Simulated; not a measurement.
Starting structure for the (20-21) surface of hcp Lu in its 1x1 cell, outermost plane spacing 0.24 Å in the ideal cut.

```yaml
crystal:
  lattice:
    - [3.50679, 0.00000, 0.00000]
    - [-1.75339, 11.34170, 0.00000]
    - [0.00000, 0.00000, 26.50000]
  atoms:
    - { symbol: Lu, position: [0.54607, 0.09214, 0.30217] }
    - { symbol: Lu, position: [0.91808, 0.83616, 0.31137] }
    - { symbol: Lu, position: [0.77814, 0.55629, 0.35738] }
    - { symbol: Lu, position: [0.15016, 0.30031, 0.36658] }
    - { symbol: Lu, position: [0.01022, 0.02044, 0.41259] }
    - { symbol: Lu, position: [0.38223, 0.76446, 0.42179] }
    - { symbol: Lu, position: [0.24229, 0.48459, 0.46779] }
    - { symbol: Lu, position: [0.61431, 0.22861, 0.47700] }
    - { symbol: Lu, position: [0.47437, 0.94874, 0.52300] }
    - { symbol: Lu, position: [0.84638, 0.69276, 0.53221] }
    - { symbol: Lu, position: [0.70644, 0.41289, 0.57821] }
    - { symbol: Lu, position: [0.07846, 0.15691, 0.58741] }
    - { symbol: Lu, position: [0.93852, 0.87703, 0.63342] }
    - { symbol: Lu, position: [0.31053, 0.62106, 0.64262] }
    - { symbol: Lu, position: [0.17059, 0.34118, 0.68863] }
    - { symbol: Lu, position: [0.54260, 0.08521, 0.69783] }
```

Computed with PBE (plane waves to 420 eV, PAW).

Set-up: 16 atoms, 10.5 Å thick at the start (thin: gaps and levels are the slab's own); mesh 11x4x1; 0.1 eV smearing; dipole correction on; all atoms relaxed; held to the part of the start's symmetry that mesh and held atoms allow; no spin, no spin-orbit, no U.

Problem. Which atoms move most when this structure relaxes, how far, and what energy is gained?

Solution. the energy falls by 0.20 eV. Moves over a fifth of the largest (Å, atoms counted from 1):

```json
[
 {"atom": "Lu4", "Δx": "0.00", "Δy": "-0.05", "Δz": "0.17"},
 {"atom": "Lu13", "Δx": "0.00", "Δy": "0.05", "Δz": "-0.17"},
 {"atom": "Lu1", "Δx": "0.00", "Δy": "0.04", "Δz": "0.12"},
 {"atom": "Lu16", "Δx": "0.00", "Δy": "-0.04", "Δz": "-0.12"},
 {"atom": "Lu2", "Δx": "0.00", "Δy": "0.09", "Δz": "0.09"},
 {"atom": "Lu15", "Δx": "0.00", "Δy": "-0.09", "Δz": "-0.09"},
 {"atom": "Lu6", "Δx": "0.00", "Δy": "-0.02", "Δz": "-0.07"},
 {"atom": "Lu11", "Δx": "0.00", "Δy": "0.02", "Δz": "0.07"},
 {"atom": "Lu3", "Δx": "0.00", "Δy": "-0.03", "Δz": "0.04"},
 {"atom": "Lu14", "Δx": "0.00", "Δy": "0.03", "Δz": "-0.04"}
]
```

Path of the relaxation:

```tsv
step	E − E_final (eV)	largest force component (eV/Å)
1	0.196	0.393
2	0.013	0.105
3	0.001	0.025
4	0.000	0.007
```
